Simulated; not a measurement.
Worked example: self-consistent single point of InBi (P4mm, 4 atoms in the cell) in the unnamed code.

Method of the run: LDA (PW92), default PAW files made with PBE (plane waves; the unnamed code).

```yaml
crystal:
  lattice:
    - [4.92555, 0.00000, 0.00000]
    - [0.00000, 4.92555, 0.00000]
    - [0.00000, 0.00000, 5.23795]
  atoms:
    - { symbol: In, position: [0.50000, 0.50000, 0.00000] }
    - { symbol: In, position: [0.00000, 0.00000, 0.00000] }
    - { symbol: Bi, position: [0.50000, 0.00000, 0.36956] }
    - { symbol: Bi, position: [0.00000, 0.50000, 0.63999] }
```

Reference input (self-consistent single point, DFT, LDA (PW92), plane waves, default PAW files made with PBE): basis.ecutwfc = 30.9 Ry; kpoints.mp_grid.grid = 7 7 6; hamiltonian.xc = lda; hamiltonian.pseudopotentials = {kind: paw} (the program's default PAW files); scf.occupations.method = gaussian; scf.occupations.width = 0.0073 Ry. This run's input differs from it in these lines:

Unnamed-code input:
```diff
@@ -14,3 +14,3 @@
 kpoints:
-  mp_grid: { grid: [7, 7, 6] }
+  mp_grid: { grid: [4, 4, 4] }
 hamiltonian:
@@ -19,3 +19,3 @@
 scf:
-  occupations: { method: gaussian, width: 0.0073 Ry }
+  occupations: { method: tetrahedron }
 output:
```

Log, with long lists cut:

```
SCF iter   1: F=—  HF=-35085.954591 eV  |F-HF|=—  |Δ(HF+E_count)|=         —  Δρ=5.55e-3  dr2=1.96e-2  ethr=1.77e-3  ⟨swp⟩=7.2  Hψ=2943  notcnv=0
all-band conjugate gradients solve this SCF's bands
preconditioner: auto → Kerker (q_TF=auto, 2.380 Å⁻¹)
SCF iter   2: F=—  HF=-35085.949111 eV  |F-HF|=—  |Δ(HF+E_count)|=   5.48e-3  Δρ=2.50e-3  dr2=4.11e-3  ethr=3.49e-5  ⟨swp⟩=2.0  Hψ=1196  notcnv=0  defer=27
SCF iter   3: F=—  HF=-35085.948265 eV  |F-HF|=—  |Δ(HF+E_count)|=   8.46e-4  Δρ=4.67e-4  dr2=2.62e-4  ethr=7.35e-6  ⟨swp⟩=2.0  Hψ=1026  notcnv=0  defer=27
   [... lines left out ...]
SCF iter   6: F=—  HF=-35085.948364 eV  |F-HF|=—  |Δ(HF+E_count)|=   2.40e-6  Δρ=1.06e-5  dr2=2.08e-7  ethr=4.11e-9  ⟨swp⟩=3.4  Hψ=1202  notcnv=0  defer=27
SCF iter   7: F=-35085.948362 eV  HF=-35085.948362 eV  |F-HF|=3.28e-9  |Δ(HF+E_count)|=   2.15e-6  Δρ=3.00e-6  dr2=1.51e-8  ethr=1.79e-10  ⟨swp⟩=6.7  Hψ=2286  notcnv=0
the band table was not solved further: it holds the bands as the self-consistency loop left them (on a frozen-density pass, as that pass's own solve left …
SCF 1 converged in 7 iterations: F = -35085.948362 eV  dr2 = 1.51e-8
Stability not checked (fill_not_monotonic)
Free energy (F): -35085.948362 eV
Internal energy: -35085.935034 eV  (E = F + TS)
E sigma→0 (E₀):  -35085.948362 eV
Entropy (-TS):   -0.013327 eV (-3.332 meV/atom)
Fermi energy:    9.047057 eV
--- Forces (eV/Å), atoms counted from 1 ---
  atom   1  In     0.00000000     0.00000000     0.09028928
  atom   2  In    -0.00000000     0.00000000     0.09028928
  atom   3  Bi    -0.00000000     0.00000000    -0.15556670
  atom   4  Bi     0.00000000     0.00000000    -0.02501265
--- Stress (GPa, compression-positive) ---
       -3.303107       0.000000       0.000000
        0.000000      -3.303107       0.000000
        0.000000       0.000000      -3.474811
  P = ⅓ Tr σ = -3.3603 GPa (-33.603 kbar)
  The stress holds the Pulay correction. Without it, at fixed plane waves, as pw.x and ABINIT print it: P = -3.3814 GPa
```

The run converged in 7 iterations. Against the reference run the free energy stays essentially unchanged (within 1 meV/atom), the pressure goes from -3.55 to -3.36 GPa and the largest force hardly changes (0.152 to 0.156 eV/Å). The cell is metallic, and with tetrahedron occupations the forces and stress of partly filled bands need not agree with the slope of the energy. The shift in pressure may therefore hold this inconsistency as well as the effect of the coarser mesh; a smearing scheme is the safer choice for forces and stress.

The starting cell comes from a database of computed structures (which also holds hypothetical and non-ambient phases and stackings), without a prior relaxation at this level. Its lattice was rescaled by up to half a per cent. One atom was moved a little off its site on purpose. With a pressure of about -3 GPa the cell is away from its equilibrium volume at this level. The unnamed code's pressure includes its estimate of the finite-basis (Pulay) stress.
